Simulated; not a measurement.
Si (Fd-3m), the program with PBEsol with spin-orbit coupling, rigid bands: Condition of this run: hydrostatic pressure 5 GPa (the target of the relaxation). band gap 0.36 eV, N_c = 2.96e19 cm⁻³ and N_v = 2.12e19 cm⁻³ at 300 K, conductivity masses of 0.279 mₑ (electrons) and 0.353 mₑ (holes). Take k_BT = 0.02585 eV.

Q: What thermal injection velocity √(2k_BT/πm) limits a ballistic channel?

A: 1.02e7 cm/s for electrons and 9.06e6 cm/s for holes, a ratio of √(m_h/m_e) = 1.12, for dilute carriers.

Q: Find the intrinsic carrier density and the intrinsic Fermi level.

A: n_i = √(N_c N_v) exp(−E_g/2k_BT) = 2.51e19 × exp(−6.96) = 2.4e16 cm⁻³. The level lies (k_BT/2) ln(N_v/N_c) = -4 meV from mid-gap (positive towards the conduction band). Each 0.1 eV added to the gap lowers n_i by a factor of 6.9.

Q: What built-in voltage has an abrupt junction with N_A = 1e17 and N_D = 1e17 cm⁻³, all dopants ionised?

A: V_bi = E_g/e − (k_BT/e) ln(N_c N_v/(N_A N_D)) = 0.36 − 0.02585 × 11.05 = 0.07 V. It follows the computed gap one for one.

PBEsol strongly underestimates silicon's gap, so real silicon has a far lower n_i and a far higher V_bi than these. The bands are held rigid, and the masses take one relaxation time for all states.
